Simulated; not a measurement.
Base system: PtSe2 in the CdI2 type structure (space group P-3m1, No. 164; layered, stacked along the Cartesian z axis; relaxed with 0.1 eV smearing).

```
PtSe2
1.0
    3.73518     0.00000     0.00000
   -1.86759     3.23476     0.00000
    0.00000     0.00000     5.20727
Pt Se
1 2
Cartesian
  0.00000   0.00000   0.00000
  1.86759   1.07825   1.29588
  0.00000   2.15650   3.91139
```

Cartesian axes are those of the cell as printed.

Computed with r2SCAN+rVV10, PAW, 500 eV (no spin-orbit coupling).

For the base:

```
Item                            Result
-----------------------------  -------
Shortest interatomic distance  2.516 Å
```

Perturbation: compressive biaxial strain of 0.93 % in the plane normal to [001], as in epitaxy on a mismatched substrate; the out-of-plane cell vector and the atoms relax.

**Question.** How does this affect the out-of-plane strain?

**Answer.** The out-of-plane strain is +2.55 %.

**Question.** What does the calculation give for the shortest interatomic distance after the change?

**Answer.** The shortest interatomic distance decreases by 0.007 Å (2.516 Å → 2.509 Å).

Stability against distortions was not tested. All final runs are without spin polarisation.
